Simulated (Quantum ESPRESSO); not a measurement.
# Input and output of a self-consistent single point for YSn3 (Amm2, 8 atoms in the cell) (Quantum ESPRESSO)

Level of theory: PBEsol, SSSP 1.1.2 efficiency (PBE) pseudopotentials (plane waves; Quantum ESPRESSO).

This input was run:

```fortran
&CONTROL
    calculation = 'scf',
    prefix = 'YSn3',
    outdir = './tmp',
    pseudo_dir = './',
    tprnfor = .true.,
    tstress = .true.,
/
&SYSTEM
    ibrav = 0,
    nat = 8,
    ntyp = 2,
    ecutwfc = 40,
    ecutrho = 320,
    occupations = 'smearing',
    smearing = 'cold',
    degauss = 0.0099958,
    input_dft = 'pbesol',
/
&ELECTRONS
    conv_thr = 1.0d-10,
    mixing_beta = 0.7,
/
ATOMIC_SPECIES
Y     88.9058  Y_pbe_v1.uspp.F.UPF
Sn   118.7100  Sn_pbe_v1.uspp.F.UPF
ATOMIC_POSITIONS {alat}
Y     0.50000000    0.00000000    2.42547895
Y     0.00000000    0.00000000    1.06219130
Sn    0.50000000    0.00000000    0.50124190
Sn    0.50000000    0.00000000    3.66232721
Sn    0.50000000    0.00000000    4.34128672
Sn    0.00000000    0.00000000    4.88768555
Sn    0.00000000    0.00000000    1.82122908
Sn    0.00000000    0.00000000    3.00398938
K_POINTS {automatic}
6 6 6  0 0 0
CELL_PARAMETERS {angstrom}
   4.43955000     0.00000000     0.00000000
   0.00000000     2.22637500    11.13758000
   0.00000000    -2.22637500    11.13758000
```

Log, with long lists cut:

```
     Message from routine setup:
     using ibrav=0 with symmetry is DISCOURAGED, use correct ibrav instead
     G-vector sticks info
     --------------------
     sticks:   dense  smooth     PW     G-vecs:    dense   smooth      PW
     Sum        4581    2283    711               143615    50697    8813

     bravais-lattice index     =            0
     lattice parameter (alat)  =       8.3895  a.u.
     unit-cell volume          =    1485.7807 (a.u.)^3
     number of atoms/cell      =            8
     number of atomic types    =            2
     number of electrons       =       106.00
     number of Kohn-Sham states=           64
     kinetic-energy cutoff     =      40.0000  Ry
     charge density cutoff     =     320.0000  Ry
     scf convergence threshold =      1.0E-10
     mixing beta               =       0.7000
     number of iterations used =            8  plain     mixing
     Exchange-correlation= PBESOL
                           (   1   4  10   8   0   0   0)

     crystal axes: (cart. coord. in units of alat)
               a(1) = (   1.000000   0.000000   0.000000 )
               a(2) = (   0.000000   0.501487   2.508718 )
               a(3) = (   0.000000  -0.501487   2.508718 )

     reciprocal axes: (cart. coord. in units 2 pi/alat)
               b(1) = (  1.000000  0.000000 -0.000000 )
               b(2) = ( -0.000000  0.997036  0.199305 )
               b(3) = (  0.000000 -0.997036  0.199305 )

     ./Y_pbe_v1.uspp.F.UPF
     Pseudo is Ultrasoft + core correction, Zval = 11.0
     Using radial grid of  885 points,  6 beta functions with:
     Q(r) pseudized with  6 coefficients,  rinner =    1.200   1.200   1.200
                                                       1.200   1.200

     ./Sn_pbe_v1.uspp.F.UPF
     Pseudo is Ultrasoft + core correction, Zval = 14.0
     Using radial grid of  891 points,  6 beta functions with:
     Q(r) pseudized with  6 coefficients,  rinner =    1.200   1.200   1.200
                                                       1.200   1.200

     atomic species   valence    mass     pseudopotential
     Y                11.00    88.90580     Y ( 1.00)
     Sn               14.00   118.71000     Sn( 1.00)

      4 Sym. Ops. (no inversion) found

   Cartesian axes

     site n.     atom                  positions (alat units)
         1        Y      tau(   1) = (   0.5000000   0.0000000   2.4254790  )
         2        Y      tau(   2) = (   0.0000000   0.0000000   1.0621913  )
         3        Sn     tau(   3) = (   0.5000000   0.0000000   0.5012419  )
         4        Sn     tau(   4) = (   0.5000000   0.0000000   3.6623272  )
         5        Sn     tau(   5) = (   0.5000000   0.0000000   4.3412867  )
         6        Sn     tau(   6) = (   0.0000000   0.0000000   4.8876855  )
         7        Sn     tau(   7) = (   0.0000000   0.0000000   1.8212291  )
         8        Sn     tau(   8) = (   0.0000000   0.0000000   3.0039894  )

     number of k points=    52  Marzari-Vanderbilt smearing, width (Ry)=  0.0100
                       cart. coord. in units 2pi/alat
        k(    1) = (   0.0000000   0.0000000   0.0000000), wk =   0.0092593
        k(    2) = (   0.0000000  -0.1661726   0.0332175), wk =   0.0370370
        k(    3) = (   0.0000000  -0.3323452   0.0664350), wk =   0.0370370
   [... 49 lines left out ...]

     Dense  grid:   143615 G-vectors     FFT dimensions: (  48, 125, 125)

     Smooth grid:    50697 G-vectors     FFT dimensions: (  36,  90,  90)

     Initial potential from superposition of free atoms

     starting charge      99.9908, renormalised to     106.0000

     negative rho (up, down):  9.160E-02 0.000E+00

     Self-consistent Calculation

     iteration #  1     ecut=    40.00 Ry     beta= 0.70
     Davidson diagonalization with overlap
     ethr =  1.00E-02,  avg # of iterations =  3.2

     negative rho (up, down):  8.273E-02 0.000E+00

     total energy              =   -1149.94528855 Ry
     estimated scf accuracy    <       5.03688257 Ry

     iteration #  2     ecut=    40.00 Ry     beta= 0.70
     Davidson diagonalization with overlap
     ethr =  4.75E-03,  avg # of iterations =  4.0

     negative rho (up, down):  8.350E-02 0.000E+00

     total energy              =   -1147.58416117 Ry
     estimated scf accuracy    <      15.92450172 Ry

     iteration #  3     ecut=    40.00 Ry     beta= 0.70
     Davidson diagonalization with overlap
     ethr =  4.75E-03,  avg # of iterations =  4.7

     negative rho (up, down):  8.513E-02 0.000E+00

     total energy              =   -1149.19343901 Ry
     estimated scf accuracy    <      32.85754367 Ry

   [... 12 blocks of this kind left out ...]

     iteration # 16     ecut=    40.00 Ry     beta= 0.70
     Davidson diagonalization with overlap
     ethr =  8.85E-13,  avg # of iterations =  3.0

     negative rho (up, down):  8.541E-02 0.000E+00

     total energy              =   -1151.82262928 Ry
     estimated scf accuracy    <          1.6E-10 Ry

     iteration # 17     ecut=    40.00 Ry     beta= 0.70
     Davidson diagonalization with overlap
     ethr =  1.55E-13,  avg # of iterations =  2.1

     negative rho (up, down):  8.541E-02 0.000E+00

     End of self-consistent calculation

          k = 0.0000 0.0000 0.0000 (  6331 PWs)   bands (ev):

   -31.9941 -31.9073 -12.0524 -12.0459 -12.0332 -11.9982 -11.9053 -11.8996
   -10.7727 -10.6755 -10.6514 -10.6375 -10.6302 -10.6095 -10.5572 -10.5269
   -10.5217 -10.5015 -10.4958 -10.4890 -10.4700 -10.4679 -10.4627 -10.4574
   -10.4304 -10.4230 -10.4186 -10.3556 -10.3547 -10.3540 -10.3424 -10.3134
   -10.2338 -10.0931 -10.0499 -10.0498 -10.0018  -9.9627   0.2983   1.1192
     2.6223   4.4626   6.7827   6.9718   7.2112   8.5954   8.6156   8.6953
     8.7356   9.6284  10.0869  11.2222  11.3041  11.4377  11.9026  11.9678
    12.2522  12.6609  12.7728  12.8590  12.9848  13.0251  13.0620  13.7321

          k = 0.0000-0.1662 0.0332 (  6359 PWs)   bands (ev):

   -31.9937 -31.9069 -12.0694 -12.0567 -12.0334 -11.9979 -11.9130 -11.9118
   -10.7469 -10.6627 -10.6348 -10.6249 -10.6222 -10.5996 -10.5495 -10.5284
   -10.5117 -10.4973 -10.4899 -10.4848 -10.4782 -10.4651 -10.4590 -10.4526
   -10.4310 -10.4266 -10.4180 -10.3847 -10.3602 -10.3599 -10.3535 -10.3223
   -10.2637 -10.0897 -10.0506 -10.0504  -9.9904  -9.9600   0.5236   1.3023
     2.8451   4.4790   5.7740   5.9292   7.2668   8.7374   8.8222   8.9678
     9.3680   9.6586   9.8006  10.6249  10.7080  11.5316  11.5751  11.7953
    12.1480  12.4893  12.7149  13.2146  13.3157  13.6455  13.8315  13.8595

   [... 50 blocks of this kind left out ...]

     the Fermi energy is    10.7240 ev

!    total energy              =   -1151.82262928 Ry
     estimated scf accuracy    <          3.5E-11 Ry
     smearing contrib. (-TS)   =      -0.00063517 Ry
     internal energy E=F+TS    =   -1151.82199411 Ry

     The total energy is F=E-TS. E is the sum of the following terms:
     one-electron contribution =    -381.20222469 Ry
     hartree contribution      =     259.33577032 Ry
     xc contribution           =    -326.45346460 Ry
     ewald contribution        =    -703.50207514 Ry

     convergence has been achieved in  17 iterations

     negative rho (up, down):  8.541E-02 0.000E+00

     Forces acting on atoms (cartesian axes, Ry/au):

     atom    1 type  1   force =     0.00000000    0.00000000    0.00024662
     atom    2 type  1   force =     0.00000000    0.00000000   -0.00123949
     atom    3 type  2   force =     0.00000000    0.00000000   -0.00344560
     atom    4 type  2   force =     0.00000000    0.00000000    0.00369335
     atom    5 type  2   force =     0.00000000   -0.00000000    0.00300294
     atom    6 type  2   force =     0.00000000    0.00000000   -0.00012909
     atom    7 type  2   force =     0.00000000    0.00000000   -0.00177426
     atom    8 type  2   force =     0.00000000    0.00000000   -0.00035446

     Total force =     0.006278     Total SCF correction =     0.000028

     negative rho (up, down):  8.541E-02 0.000E+00
          total   stress  (Ry/bohr**3)                   (kbar)     P=      -28.33
  -0.00019040   0.00000000   0.00000000          -28.01        0.00        0.00
   0.00000000  -0.00019637   0.00000000            0.00      -28.89        0.00
   0.00000000   0.00000000  -0.00019108            0.00        0.00      -28.11

   JOB DONE.
```

The run converged in 17 iterations.

The starting cell comes from a database of computed structures (which also holds hypothetical and non-ambient phases and stackings), without a prior relaxation at this level.

Cost on one core of a shared machine: roughly 20 min.
